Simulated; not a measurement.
## KNbO3, pressure series

Start from KNbO$_{3}$ in the cubic perovskite structure (space group Pm-3m, No. 221; a = 4.0264 Å).

Cell and atoms are relaxed at each pressure.

The values are results of PBE, PAW, 420 eV (scalar-relativistic without spin-orbit coupling), not measurements.

Candidates:
(a) pressure 50 GPa
(b) pressure −1 GPa
(c) pressure 100 GPa

Base values:

| Item | Result |
|---|---|
| Band gap | 1.53 eV |

Task: Order them by band gap, highest first.

Result: (c) pressure 100 GPa (2.06 eV), (a) pressure 50 GPa (1.89 eV), (b) pressure −1 GPa (1.52 eV)

Load acts through the strain it causes; cell and atoms are relaxed under it. No phonon test of stability was made. No other phases were tried under pressure. Many cubic perovskites are stable only at high temperature; tilts and polar distortions were not tested. This is not the structure that KNbO3 has at room temperature and ambient pressure.
